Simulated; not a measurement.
**BN, response to strain**

Consider BN in the zinc blende structure (space group F-43m, No. 216; a = 3.625 Å). Axes: x, y, z lie along the cube axes.

Strains are applied to the cell and any free atomic positions relax; under biaxial strain the out-of-plane vector relaxes too.

Computed with Kohn–Sham DFT with the PBE functional, run with PAW and 420 eV plane waves, no spin-orbit coupling.

Notes on the quantities. energy relative to the base: free energy F.

| case | band gap | electron mass | energy relative to the base | gap character |
|---|---|---|---|---|
| base | 4.46 eV | 0.91 mₑ along k, 0.30 mₑ across (at X) | 0 meV/atom | indirect, Γ → X |
| biaxial strain −1.00 %, plane normal [001], relaxed out of plane | 4.35 eV | 0.90 mₑ along k, 0.30 mₑ across (at X) | ? | indirect, Γ → X |
| biaxial strain +0.52 %, plane normal [001], relaxed out of plane | 4.32 eV | 0.91 mₑ along k, 0.30 mₑ across (at X) | +0.9 meV/atom | indirect, Γ → M |
| biaxial strain +1.56 %, plane normal [001], relaxed out of plane | 4.05 eV | 0.89 mₑ along k, 0.31 mₑ across (at X) | +7.7 meV/atom | indirect, Γ → M |
| biaxial strain +3.49 %, plane normal [001], relaxed out of plane | 3.60 eV | 0.86 mₑ along k, 0.31 mₑ across (at X) | ? | indirect, Γ → M |
| biaxial strain +2.34 %, plane normal [111], relaxed out of plane | 4.34 eV | – | +20 meV/atom | indirect, Γ → F |
| isotropic strain −2.77 % | 4.55 eV | 0.88 mₑ along k, 0.29 mₑ across (at X) | +51 meV/atom | indirect, Γ → X |
| isotropic strain +1.06 % | ? | 0.93 mₑ along k, 0.30 mₑ across (at X) | +6.8 meV/atom | indirect, Γ → X |
| isotropic strain +2.22 % | 4.39 eV | 0.95 mₑ along k, 0.30 mₑ across (at X) | +29 meV/atom | indirect, Γ → X |
| uniaxial strain ε_zz = +5.86 % | 3.91 eV | 0.90 mₑ along k, 0.31 mₑ across (at X) | +47 meV/atom | indirect, Γ → X |

What belongs in the blanks?


- biaxial strain −1.00 %, plane normal [001], relaxed out of plane, energy relative to the base: +3.3 meV/atom
- biaxial strain +3.49 %, plane normal [001], relaxed out of plane, energy relative to the base: +37 meV/atom
- isotropic strain +1.06 %, band gap: 4.43 eV

Effective masses come from finite differences of ±0.01 Å⁻¹. Along k means along the line from Γ to the band edge. No phonon test of stability was made. Labels are those of the standard path for the cell's own space group.
